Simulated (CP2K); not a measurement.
Input and output of a self-consistent single point for GeO₂ (P4_2/mnm, 6 atoms in the cell) (CP2K).

Method: PBE, GPW, DZVP-MOLOPT-SR-GTH basis, GTH-PBE potentials (GTH_POTENTIALS) in CP2K.

The change in words: lattice scaled by 0.98. Reference geometry:
```
GeO2
1.0
    4.38948     0.00000     0.00000
    0.00000     4.38948     0.00000
    0.00000     0.00000     2.86155
Ge O
2 4
Cartesian
  2.19474   2.19474   1.43078
  0.00000   0.00000   0.00000
  3.04731   3.04731   0.00000
  1.34217   1.34217   0.00000
  3.53691   0.85257   1.43078
  0.85257   3.53691   1.43078
```

Reference input (self-consistent single point, DFT PBE, GPW, DZVP-MOLOPT-SR-GTH basis, GTH-PBE potentials (GTH_POTENTIALS)): CUTOFF = 450 Ry; REL_CUTOFF = 40 Ry; SMEAR/METHOD = FERMI_DIRAC; ELECTRONIC_TEMPERATURE = 580.23 K; KPOINTS/SCHEME = MONKHORST-PACK 7 7 10; GAMMA_CENTERED = T; XC_FUNCTIONAL = PBE; Ge/BASIS_SET = DZVP-MOLOPT-SR-GTH-q4; Ge/POTENTIAL = GTH-PBE-q4; O/BASIS_SET = DZVP-MOLOPT-SR-GTH-q6; O/POTENTIAL = GTH-PBE-q6; METHOD = GPW. This run's input differs from it in these lines:

```diff
@@ -63,5 +63,5 @@
     &CELL
-      A 4.38947500 0.00000000 0.00000000
-      B 0.00000000 4.38947500 0.00000000
-      C 0.00000000 0.00000000 2.86155200
+      A 4.30168600 0.00000000 0.00000000
+      B 0.00000000 4.30168600 0.00000000
+      C 0.00000000 0.00000000 2.80432100
       PERIODIC XYZ
```

Log, with long lists cut:

```
 SCF WAVEFUNCTION OPTIMIZATION

  Step     Update method      Time    Convergence         Total energy    Change
     1 NoMix/Diag. 0.40E+00      -     1.65297868       -72.6955860725 -7.27E+01
     2 Broy./Diag. 0.40E+00      -     0.25314943       -67.3217696422  5.37E+00
     3 Broy./Diag. 0.40E+00      -     0.02763453       -72.2107303040 -4.89E+00
     4 Broy./Diag. 0.40E+00      -     0.00856479       -72.0445741336  1.66E-01
     5 Broy./Diag. 0.40E+00      -     0.00060848       -71.9985750642  4.60E-02
     6 Broy./Diag. 0.40E+00      -     0.00088909       -72.0176640579 -1.91E-02
     7 Broy./Diag. 0.40E+00      -     0.00002707       -72.0178655428 -2.01E-04
     8 Broy./Diag. 0.40E+00      -     0.00000783       -72.0175242647  3.41E-04
     9 Broy./Diag. 0.40E+00      -     0.00000152       -72.0176327744 -1.09E-04
    10 Broy./Diag. 0.40E+00      -     0.00000017       -72.0176353277 -2.55E-06
  *** SCF run converged in    10 steps ***

  Overlap energy of the core charge distribution:               0.00000036300989
  Self energy of the core charge distribution:               -182.82155671741049
  Core Hamiltonian energy:                                     52.73814083888629
  Hartree energy:                                              74.97445472905984
  Exchange-correlation energy:                                -16.90867454127515
  Electronic entropic energy:                                  -0.00000000000013
  Fermi energy:                                                 0.34142125893426

  Total energy:                                               -72.01763532772974
  Total energy (extrapolated to T->0):                        -72.01763532772966

   [... lines left out ...]

 STRESS| Analytical stress tensor [bar]
 STRESS|                        x                   y                   z
 STRESS|      x        3.39638907317E+05   1.34729284808E-02   6.29099862887E-06
 STRESS|      y        1.34729284808E-02   3.39638892831E+05   6.27973830153E-06
 STRESS|      z        6.29099862887E-06   6.27973830153E-06   4.28304541638E+05
 STRESS| 1/3 Trace                                             3.69194113929E+05
```

The run converged in 10 iterations. Against the reference run the free energy rises by 89.2 meV/atom, the pressure goes from 17.16 to 36.92 GPa, the largest force goes from 0.169 to 0.496 eV/Å and the gap on the mesh goes from 1.824 to 2.741 eV.

The starting cell comes from a database of computed structures (which also holds hypothetical and non-ambient phases and stackings), without a prior relaxation at this level. Its lattice was rescaled by a random factor within 2.5 % of one. For this run, on top of that: lattice scaled by 0.98. Values carry the incompleteness of an atom-centred basis. With a pressure of about 37 GPa the cell is away from its equilibrium volume at this level.
